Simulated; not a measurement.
Start of a relaxation of (B,Al)N alloy cell AlB7N8 (wurtzite start), prepared with a machine-learned potential:

```
CELL_PARAMETERS angstrom
      5.26307    -0.00097     0.00110
     -2.63237     4.55941     0.00000
      0.00182     0.00105     8.65989
ATOMIC_POSITIONS crystal
  B  0.16977 0.33245 0.00885
  B  0.15885 0.33070 0.49139
  B  0.16977 0.83732 0.00885
  B  0.15885 0.82815 0.49139
  B  0.66713 0.33357 0.99999
  B  0.67484 0.33742 0.49375
  B  0.67269 0.83635 0.00986
  Al 0.67071 0.83535 0.50285
  B  0.33461 0.16730 0.24971
  B  0.32541 0.16271 0.74185
  B  0.32672 0.66336 0.24906
  Al 0.31390 0.65695 0.76440
  B  0.83608 0.17402 0.24706
  B  0.83842 0.16366 0.75460
  B  0.83608 0.66206 0.24706
  B  0.83842 0.67476 0.75460
  N  0.16736 0.32937 0.18843
  N  0.14988 0.30544 0.67587
  N  0.16736 0.83799 0.18843
  N  0.14988 0.84444 0.67587
  N  0.66423 0.33212 0.18142
  N  0.66766 0.33383 0.68520
  N  0.67063 0.83532 0.19262
  N  0.68844 0.84422 0.70960
  N  0.33556 0.16778 0.43246
  N  0.33474 0.16737 0.93325
  N  0.30670 0.65335 0.42855
  N  0.33764 0.66882 0.96818
  N  0.84403 0.19361 0.42518
  N  0.83981 0.17229 0.94125
  N  0.84403 0.65041 0.42518
  N  0.83981 0.66752 0.94125
```

Method: PBE (plane waves to 420 eV, PAW). No spin–orbit coupling. Its k-point mesh 4×4×2, Fermi–Dirac width 0.01 eV.

Held fixed: nothing of the cell; free forces relaxed under 0.03 eV/Å.

Question: What does it relax into, and how much energy is released?

Answer: The energy falls by 0.112 eV, and the end has space group Cm, which the start had and the run cannot lower.

```
CELL_PARAMETERS angstrom
      5.26894    -0.00072     0.00793
     -2.63509     4.56412     0.00000
      0.01304     0.00753     8.68360
ATOMIC_POSITIONS crystal
  B  0.16825 0.33294 0.00740
  B  0.15866 0.33001 0.49341
  B  0.16825 0.83531 0.00740
  B  0.15866 0.82865 0.49341
  B  0.66850 0.33425 0.00005
  B  0.67283 0.33642 0.49469
  B  0.67028 0.83514 0.00817
  Al 0.66885 0.83443 0.49935
  B  0.33366 0.16683 0.24961
  B  0.32712 0.16356 0.74381
  B  0.32710 0.66355 0.24960
  Al 0.32288 0.66144 0.75871
  B  0.83625 0.17312 0.24817
  B  0.83819 0.16470 0.75326
  B  0.83625 0.66313 0.24817
  B  0.83819 0.67349 0.75326
  N  0.16644 0.33012 0.18860
  N  0.15174 0.30565 0.67764
  N  0.16644 0.83633 0.18860
  N  0.15174 0.84609 0.67764
  N  0.66592 0.33296 0.18397
  N  0.66723 0.33361 0.68591
  N  0.67006 0.83503 0.19195
  N  0.69355 0.84678 0.70467
  N  0.33327 0.16664 0.43277
  N  0.33413 0.16706 0.93684
  N  0.30382 0.65191 0.43080
  N  0.33511 0.66755 0.96324
  N  0.84497 0.19485 0.42702
  N  0.83834 0.17123 0.94142
  N  0.84497 0.65012 0.42702
  N  0.83834 0.66711 0.94142
```
